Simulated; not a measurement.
Substrate model: Si(100) 2x1 dimer surface, one row of 4 dimers, 5 layers, bottom layer H-capped and fixed, every top atom capped by H; cell 7.7 x 15.3 Å; two neighbouring H replaced by OH; about 5 Å thick over the host's atoms, 24 atoms held; the lower dihydride is canted and the layers over it are shifted sideways by a few tenths of an Å, alike in all states. Calculation: PBE-D3(BJ) (plane waves to 420 eV, PAW). Sampling: 2x1x1 k points. The slab states were run without spin polarisation. No spin-orbit coupling. Results hold for this slab, coverage and mesh. Each barrier is the saddle point's height over the relaxed start (climbing-image NEB, finished by a saddle search where needed); no vibrational corrections are included. The saddle order is not shown. The ends were relaxed from one prepared geometry each.

Structure at the top of the path for: H2O attacks the fragment of SnMe4 (once exchanged) and alkane forms, starting from the surface left by an earlier step (SnMe4 exchanges a ligand with a surface O-H group and alkane forms), after CH4 has left.

```
CELL_PARAMETERS angstrom
      7.66716     0.00000     0.00000
      0.00000    15.33432     0.00000
      0.00000     0.00000    28.00000
ATOMIC_POSITIONS crystal
  Si 0.21791 0.04194 0.27133
  Si 0.21801 0.29170 0.27096
  Si 0.53137 0.04190 0.27131
  Si 0.53043 0.29155 0.27086
  Si 0.13794 0.16666 0.22768
  Si 0.13554 0.41691 0.22802
  Si 0.61134 0.16659 0.22769
  Si 0.61426 0.41770 0.22885
  Si 0.37470 0.16087 0.17478
  Si 0.37585 0.41181 0.17593
  Si 0.87469 0.16539 0.18317
  Si 0.87420 0.41487 0.18307
  Si 0.37489 0.03502 0.12781
  Si 0.37515 0.28599 0.12833
  Si 0.87495 0.04067 0.13339
  Si 0.87487 0.29046 0.13322
  Si 0.12500 0.06250 0.08490
  Si 0.12500 0.31250 0.08490
  Si 0.62500 0.06250 0.08490
  Si 0.62500 0.31250 0.08490
  H  0.10931 0.02534 0.03571
  H  0.12448 0.15942 0.07770
  H  0.10930 0.27535 0.03571
  H  0.12444 0.40943 0.07773
  H  0.64066 0.02534 0.03572
  H  0.62555 0.15942 0.07771
  H  0.64067 0.27534 0.03571
  H  0.62563 0.40943 0.07773
  H  0.60171 0.04085 0.32141
  H  0.14765 0.04099 0.32145
  H  0.15131 0.28891 0.32134
  H  0.59490 0.28774 0.32143
  Si 0.21991 0.54192 0.27077
  Si 0.21818 0.79209 0.27102
  Si 0.53242 0.54186 0.27375
  Si 0.53081 0.79257 0.27103
  Si 0.13545 0.66692 0.22811
  Si 0.13775 0.91704 0.22777
  Si 0.61480 0.66623 0.22919
  Si 0.61117 0.91717 0.22761
  Si 0.37624 0.66019 0.17618
  Si 0.37445 0.91085 0.17481
  Si 0.87418 0.66622 0.18315
  Si 0.87464 0.91553 0.18317
  Si 0.37515 0.53536 0.12825
  Si 0.37518 0.78427 0.12824
  Si 0.87482 0.54082 0.13357
  Si 0.87483 0.79086 0.13325
  Si 0.12500 0.56250 0.08490
  Si 0.12500 0.81250 0.08490
  Si 0.62500 0.56250 0.08490
  Si 0.62500 0.81250 0.08490
  H  0.10931 0.52534 0.03571
  H  0.12448 0.65942 0.07770
  H  0.10930 0.77535 0.03571
  H  0.12444 0.90943 0.07773
  H  0.64066 0.52534 0.03572
  H  0.62555 0.65942 0.07771
  H  0.64067 0.77534 0.03571
  H  0.62563 0.90943 0.07773
  H  0.15117 0.79271 0.32147
  H  0.59592 0.79545 0.32155
  O  0.56653 0.54122 0.33156
  O  0.15975 0.54044 0.32850
  H  0.26026 0.54397 0.34971
  Sn 0.74970 0.52067 0.38486
  C  0.85514 0.66312 0.36005
  H  0.73510 0.69978 0.36667
  H  0.96628 0.70818 0.36435
  H  0.86149 0.64238 0.32263
  C  0.87285 0.40425 0.36020
  H  0.00476 0.40296 0.37488
  H  0.79674 0.34783 0.37208
  H  0.87798 0.40521 0.32115
  C  0.56420 0.53442 0.44186
  H  0.61256 0.50094 0.47380
  H  0.54737 0.60395 0.44966
  H  0.43845 0.50685 0.43106
  O  0.98000 0.56299 0.42950
  H  0.92914 0.62067 0.39635
  H  0.94807 0.58201 0.46143
```

```
Property                                                           Result
-----------------------------------------------  ------------------------
Forward barrier                                                   1.50 eV
Backward barrier                                                  1.86 eV
Path length                                                       16.66 Å
Band iterations                                                        14
Movable images                                                          7
Barrier without the D3 term at these geometries                   1.42 eV
Cost of this run                                 roughly 100 core-minutes
```

Here SnMe4 is tetramethyltin.
